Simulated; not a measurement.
Output of an unnamed-code run (abridged):

```
WARN basis.ecutwfc = 420 eV, the default
WARN dft: RAYON_NUM_THREADS=1 ignored (pool sized by the plan → 1); use --threads N
Pseudopotentials: kind: paw
Pseudopotential: Sc, paw, valence charge 11
Pseudopotential: Co, paw, valence charge 17
Pseudopotential: C, paw, valence charge 4
Crystal: 8 atoms, lattice volume = 80.249 Å³
Basis set: ecut = 420 eV, 1585 PW (Γ), exchange–correlation on 48×48×100 points (8 copies of the dense FFT grid, shifted against one another)
Bands: 44, of which v1, the nominal top of the filled ones, is band 36 counted from 1 (35 counted from 0)
Symmetry: 16 space group operations
Space group: P4/nmm (ITA 129), of the structure as read, at distance tolerance 4.3e-5 Å
k-points: 45 of 256
PAW frozen core: Sc, regenerated for the run's functional, and the local potential with it
PAW frozen core: Co, regenerated for the run's functional, and the local potential with it
PAW frozen core: C, regenerated for the run's functional, and the local potential with it
Initial density: superposition of atomic densities (chi_scale 0.1, normalization cell, long waves kept (reshape's long-wave potential 0.24 eV rms))
Initial wavefunctions: pseudopotential atomic-orbital guess
Eigensolver: davidson
Functional: x = pbesol(κ = 0.804, μ = 0.12345679012345678), c = pbesol(β = 0.046)
SCF iter   1: F=—  HF=-15400.826129 eV  |F-HF|=—  |Δ(HF+E_count)|=         —  Δρ=1.07e-1  dr2=1.73e1  ethr=3.10e-3  ⟨swp⟩=4.8  Hψ=6338  notcnv=0
all-band conjugate gradients solve this SCF's bands
preconditioner: auto → Kerker (q_TF=auto, 2.679 Å⁻¹)
SCF iter   2: F=—  HF=-15399.441863 eV  |F-HF|=—  |Δ(HF+E_count)|=    1.38e0  Δρ=4.49e-2  dr2=4.50e0  ethr=3.10e-3  ⟨swp⟩=2.1  Hψ=3492  notcnv=0  defer=111
SCF iter   3: F=—  HF=-15398.865307 eV  |F-HF|=—  |Δ(HF+E_count)|=   5.77e-1  Δρ=1.41e-2  dr2=5.53e-1  ethr=3.10e-3  ⟨swp⟩=2.4  Hψ=3055  notcnv=0  defer=113
SCF iter   4: F=—  HF=-15398.791674 eV  |F-HF|=—  |Δ(HF+E_count)|=   7.36e-2  Δρ=5.14e-3  dr2=4.05e-2  ethr=7.68e-4  ⟨swp⟩=2.1  Hψ=2539  notcnv=0  defer=112
SCF iter   5: F=—  HF=-15398.783083 eV  |F-HF|=—  |Δ(HF+E_count)|=   8.59e-3  Δρ=2.45e-3  dr2=1.18e-2  ethr=5.63e-5  ⟨swp⟩=2.0  Hψ=2601  notcnv=0  defer=110
SCF iter   6: F=—  HF=-15398.782053 eV  |F-HF|=—  |Δ(HF+E_count)|=   1.03e-3  Δρ=6.18e-4  dr2=4.51e-4  ethr=1.63e-5  ⟨swp⟩=1.4  Hψ=1925  notcnv=0  defer=110
SCF iter   7: F=—  HF=-15398.782048 eV  |F-HF|=—  |Δ(HF+E_count)|=   4.72e-6  Δρ=1.95e-4  dr2=3.26e-5  ethr=6.27e-7  ⟨swp⟩=2.0  Hψ=2461  notcnv=0  defer=110
SCF iter   8: F=—  HF=-15398.782060 eV  |F-HF|=—  |Δ(HF+E_count)|=   1.26e-5  Δρ=7.27e-5  dr2=3.05e-6  ethr=4.53e-8  ⟨swp⟩=2.0  Hψ=2896  notcnv=0  defer=110
SCF iter   9: F=—  HF=-15398.782060 eV  |F-HF|=—  |Δ(HF+E_count)|=   5.49e-7  Δρ=3.03e-5  dr2=9.91e-7  ethr=4.23e-9  ⟨swp⟩=2.0  Hψ=3477  notcnv=0  defer=110
SCF iter  10: F=—  HF=-15398.782060 eV  |F-HF|=—  |Δ(HF+E_count)|=   5.01e-9  Δρ=8.97e-6  dr2=1.04e-7  ethr=1.38e-9  ⟨swp⟩=1.4  Hψ=2035  notcnv=0  defer=110
SCF iter  11: F=-15398.782060 eV  HF=-15398.782060 eV  |F-HF|=5.19e-9  |Δ(HF+E_count)|=   6.05e-9  Δρ=2.17e-6  dr2=5.73e-9  ethr=1.39e-10  ⟨swp⟩=10.6  Hψ=8187  notcnv=0
SCF 1 converged in 11 iterations: F = -15398.782060 eV  dr2 = 5.73e-9
SCF converged after 11 iterations
Free energy (F): -15398.782060 eV
Harris-Foulkes:  -15398.782060 eV  (|F-HF|=5.19e-9)
Internal energy: -15398.775909 eV  (E = F + TS)
E sigma→0 (E₀):  -15398.778985 eV
Entropy (-TS):   -0.006150 eV (-0.769 meV/atom)
Fermi energy:    14.468376 eV
--- Per-component energies (eV) ---
  E_band       = -751.943613
  E_kinetic    = 1354.806705
  E_local      = -10152.761181  (includes V_loc(G=0)·N_el)
  E_nonlocal   = 1254.642510
  E_hartree    = 4482.933237
  E_xc         = -546.067927
  E_vxc        = -685.895909  (∫ρ·V_xc dr)
  E_paw        = -5397.735324  (= ΣΔE_a)
  E_vpaw       = -1488.609518  (= ΣTr[D̂ρ^β])
  E_aug_tail   = 0.000089  (compensation charges beyond the density's cutoff)
  E_ewald      = -6395.313310
  E_core_change = 0.719292  (= ΣΔE_core)
  E_smearing   = -0.006150  (= −TS)
  E_closure    = -0.000000  (closes the sum)
  Σ components = -15398.782060   (vs F -15398.782060, Δ=0.00e0)
--- Forces (eV/Å), atoms counted from 1 ---
  atom   1  Sc     0.00000000     0.00000000    -0.04419294
  atom   2  Sc     0.00000000     0.00000000     0.04419294
  atom   3  Co     0.00000000     0.00000000    -0.00000000
  atom   4  Co     0.00000000     0.00000000    -0.00000000
  atom   5  C      0.00000000     0.00000000     0.17818970
  atom   6  C      0.00000000     0.00000000    -0.17818970
  atom   7  C      0.00000000     0.00000000     0.10030686
  atom   8  C      0.00000000     0.00000000    -0.10030686
  max |Σ_I F_I| component: 2.78e-17 eV/Å
--- Stress (GPa, compression-positive) ---
       -3.982039       0.000000       0.000000
        0.000000      -3.982039       0.000000
        0.000000       0.000000      -5.359608
  P = ⅓ Tr σ = -4.4412 GPa (-44.412 kbar)
  The stress holds the Pulay correction. Without it, at fixed plane waves, as pw.x and ABINIT print it: P = -4.6439 GPa
--- Band table (eV; the first three rows and the last of 45) ---
  k-point 0: bands = ["-80.3446", "-80.2697", "-43.9843", "-43.9843", "-43.7096", "-43.7096", "-43.6430", "-43.5739", "-34.2025", "-34.1521", "-13.0995", "-12.9057", "-12.9057", "-12.8830", "-12.8077", "-12.8077", "-0.9789", "-0.2572", "4.1106", [...]
  k-point 1: bands = ["-80.3446", "-80.2697", "-43.9843", "-43.9843", "-43.7096", "-43.7096", "-43.6430", "-43.5739", "-34.2024", "-34.1522", "-13.0977", "-12.9057", "-12.9057", "-12.8851", "-12.8076", "-12.8076", "-0.9096", "-0.3398", "4.1802", [...]
  k-point 2: bands = ["-80.3446", "-80.2697", "-43.9843", "-43.9843", "-43.7096", "-43.7096", "-43.6430", "-43.5739", "-34.2023", "-34.1523", "-13.0958", "-12.9058", "-12.9058", "-12.8872", "-12.8075", "-12.8075", "-0.8113", "-0.4513", "4.2631", [...]
  k-point 44: bands = ["-80.3065", "-80.3065", "-44.0255", "-44.0255", "-43.6816", "-43.6816", "-43.6075", "-43.6075", "-34.1417", "-34.1417", "-13.1147", "-13.1147", "-12.9630", "-12.9630", "-12.9417", "-12.9417", "0.1735", "0.1735", "6.3943", [...]
```

The structure:

```xyz
8
Lattice="3.3428 0.0000 0.0000 0.0000 3.3428 0.0000 0.0000 0.0000 7.1815" Properties=species:S:1:pos:R:3 pbc="T T T"
Sc     1.6714     0.0000     4.6991
Sc     0.0000     1.6714     2.4824
Co     1.6714     1.6714     0.0000
Co     0.0000     0.0000     0.0000
C      0.0000     1.6714     6.1052
C      1.6714     0.0000     1.0763
C      1.6714     0.0000     2.4898
C      0.0000     1.6714     4.6917
```

### Question
Write an input that gives this output.

### Answer
Other spellings and defaults could give the same log, and not every line can be read from it. The input that was run (DFT, PBEsol, plane waves, PAW files made with PBE):

Unnamed-code input:
```yaml
crystal:
  lattice:
    - [3.34281000, 0.00000000, 0.00000000]
    - [0.00000000, 3.34281000, 0.00000000]
    - [0.00000000, 0.00000000, 7.18148000]
  atoms:
    - { symbol: Sc, position: [0.50000000, 0.00000000, 0.65433000] }
    - { symbol: Sc, position: [0.00000000, 0.50000000, 0.34567000] }
    - { symbol: Co, position: [0.50000000, 0.50000000, 0.00000000] }
    - { symbol: Co, position: [0.00000000, 0.00000000, 0.00000000] }
    - { symbol: C, position: [0.00000000, 0.50000000, 0.85013000] }
    - { symbol: C, position: [0.50000000, 0.00000000, 0.14987000] }
    - { symbol: C, position: [0.50000000, 0.00000000, 0.34670000] }
    - { symbol: C, position: [0.00000000, 0.50000000, 0.65330000] }
kpoints:
  mp_grid: { grid: [8, 8, 4] }
hamiltonian:
  xc: pbesol
  pseudopotentials: { paw: { folder: ./paw }, kind: paw }
scf:
  occupations: { method: gaussian, width: 0.136 }
output:
  forces: true
  eigenvalues: true
  stress: true
```

The starting cell comes from a database of computed structures (which also holds hypothetical and non-ambient phases and stackings), without a prior relaxation at this level. Spin polarisation is off. With a pressure of about -4 GPa the cell is away from its equilibrium volume at this level. The unnamed code's pressure includes its estimate of the finite-basis (Pulay) stress.

The unnamed code is a quantum-chemistry and plane-wave program.
